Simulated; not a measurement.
Start from Al$_{2}$Cu (space group I4/mcm, No. 140; a = 6.0596 Å, c = 4.8745 Å). Axes: x, y, z lie along a, b, c of the conventional cell.

Method: PBE, no spin-orbit coupling.

One change was made to it. Results:

```tsv
quantity	base	after
band gap	zero	zero
energy relative to the base (free energy F)	0 meV/atom	+1.6 meV/atom
pressure (mean of the normal stresses)	0.0 GPa	0.0 GPa
```

Question: Which change produced these results?
(A) biaxial strain −4.16 %, plane normal [001], cell length along the normal relaxed
(B) strain tensor (xx, yy, zz, yz, xz, xy) = (+1.71, −1.43, +0.92, +0.18, +0.38, +0.95) %
(C) tensor shear ε_xy = +1.51 %
(D) strain tensor (xx, yy, zz, yz, xz, xy) = (−0.19, −0.40, −0.49, +0.68, +0.26, −1.01) %
(E) uniaxial strain ε_zz = −1.48 %, other cell strains held at zero

Answer: C, tensor shear ε_xy = +1.51 %. For comparison, the pressure in the other runs: strain tensor (xx, yy, zz, yz, xz, xy) = (+1.71, −1.43, +0.92, +0.18, +0.38, +0.95) % gives -1.1 GPa; biaxial strain −4.16 %, plane normal [001] gives 5.2 GPa; strain tensor (xx, yy, zz, yz, xz, xy) = (−0.19, −0.40, −0.49, +0.68, +0.26, −1.01) % gives 1.1 GPa; uniaxial strain ε_zz = −1.48 % gives 1.5 GPa.

Without a gap, meshes like the base's 12×12×12 leave anisotropic stresses uncertain by several tenths of a GPa, and small strain energies with them. Stability against distortions to lower symmetry was not tested. Competing phases were not computed. All final runs are without spin polarisation.
